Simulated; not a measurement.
Worked sum: formation energy of BAs (rock salt, Fm-3m) from the elements

Consider the formation energy of BAs (rock salt, Fm-3m) from the elements. Reaction: B (R-3m) + As (R-3m) → BAs (rock salt). A negative value means that the right-hand side lies lower. The value is per atom of the solid.

BAs (rock salt, Fm-3m), 2 atoms in the cell; this is a structure built by hand that this text hasn't matched to a measured one. Conventional cell: a = b = c = 4.558 Å, α = β = γ = 90.00°.

Setting: static, neutral cells (PAW) whose structures rest at the PBE+D3(BJ) level. The program runs with its default PAW set. Other levels take these structures. The lattices are those relaxed with PBE+D3(BJ), so at other levels the solids can be strained. A dispersion term (D3(BJ), or D4 for r2SCAN) was computed beside these levels and is taken off wherever the name lacks it.

Total energies of the cells in eV, at zero smearing width. They compare only within one column; the weights balance every element.

```
cell             atoms  weight       r2SCAN
---------------  -----  ------  -----------
BAs (rock salt)      2     +12  -5019.26478
B (R-3m)            12      −1  -1878.62213
As (R-3m)            2      −6  -9729.09520
```

r2SCAN: 12 × (-5019.26478) − (-1878.62213) − 6 × (-9729.09520) = 22.016 eV; dividing by 24 atoms gives 0.92 eV/atom.

What follows from the r2SCAN value: A formula unit of BAs has 2 atoms, so it forms with 0.9173 × 2 = 1.835 eV, or 177.0 kJ/mol at 96.485 kJ/mol per eV.
